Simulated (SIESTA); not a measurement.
Troubleshooting SIESTA: a failed run on a sheet of SnS₂ (3 atoms in the cell). The aim is a self-consistent single point with DFT, GGA revPBE, numerical atomic orbitals TZP, PseudoDojo PBE standard norm-conserving potentials (rewritten from UPF to PSML).

Cell that was meant: a = 3.6475 Å, b = 3.6475 Å, c = 16.9363 Å, α = 90.00°, β = 90.00°, γ = 120.00°.

Part of the input:

```
OccupationFunction           MP
OccupationMPOrder            0
ElectronicTemperature        0.1 eV
Spin                         spin-orbit
%block DM.InitSpin
  1 0.00 0.00 0.00
  2 0.00 0.00 0.00
  3 0.00 0.00 0.00
%endblock DM.InitSpin

MaxSCFIterations             150
SCF.Mixer.Method             Pulay
```

Output, abridged:

```
reinit: Reading from file input.fdf

reinit: System Name: SnS2
reinit: System Label: SnS2

NOTE on units for spin output:
{S} is the spin magnetic moment, in units of the Bohr magneton,
assuming a g-factor for the electron spin of exactly 2.
The spin magnetic moment is then numerically equal to the charge inbalance,
in units of electrons, between the spin-up and -down channels.

Reading KB projs from Sn psml data
The PSML file does not contain lj projs
The PSML file does not contain lj projs

Stopping Program from Node:    0
Stopping Program from Node:    0
```

**Question.** From the messages shown, name the fault and mend the input.

**Answer.** The fault is spin-orbit coupling with scalar-relativistic potentials; here the program stops on it instead of giving results. To fix it, use fully relativistic potentials, or drop the coupling. The program stopped before any SCF iteration.

The sound input it was made from differs as follows (other fixes are possible):
```diff
-Spin                         spin-orbit
-%block DM.InitSpin
-  1 0.00 0.00 0.00
-  2 0.00 0.00 0.00
-  3 0.00 0.00 0.00
-%endblock DM.InitSpin
```

With that input, the run converged in 9 iterations: free energy E − TS -2744.7972 eV; top of the valence band (on the code's own zero) -5.78 eV; gap on the k-point mesh 1.68 eV; pressure averaged over the cell with its vacuum 1.65 GPa; largest force (vector length) 0.581 eV/Å (DFT, GGA revPBE, numerical atomic orbitals TZP, PseudoDojo PBE standard norm-conserving potentials (rewritten from UPF to PSML)).

On the sound input: the starting cell was generated: these elements placed on a structure prototype, without a prior relaxation; it need not be a known phase or ordering of this composition. Its lattice was rescaled in the plane by a random factor within 2.5 % of one. Values carry the incompleteness of an atom-centred basis.
